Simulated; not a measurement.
Hypothetical rutile SnS2: element substitutions

Consider SnS$_{2}$ in the rutile structure (space group P4_2/mnm, No. 136; a = 6.071 Å, c = 3.787 Å; a hypothetical phase, not in the database extracts checked).

Each row replaces one element on all its sites; cell and atoms are relaxed.

Computed with PBEsol/PAW, without spin-orbit coupling, earlier PAW set.

Base values:

| Item | Value |
|---|---|
| Volume per atom | 23.26 Å³ |

**Question.** The aim is a volume per atom between 16.24 Å³ and 17.89 Å³. Which of these changes reaches it?
(A) Sn → Si
(B) S → Pt
(C) Sn → Ge

**Answer.** A, Sn → Si. It gives 17.15 Å³; S → Pt gives 22.33 Å³; Sn → Ge gives 19.49 Å³. Changes not listed may reach it too

Whether these cells are dynamically stable was not tested. As relaxed here, SnPt2, GeS2 and SiS2 are hypothetical phases, not in the database extracts checked. The final runs are not spin-polarised. SnPt2 changed shape or symmetry markedly on relaxing and may have left the parent's structure type.
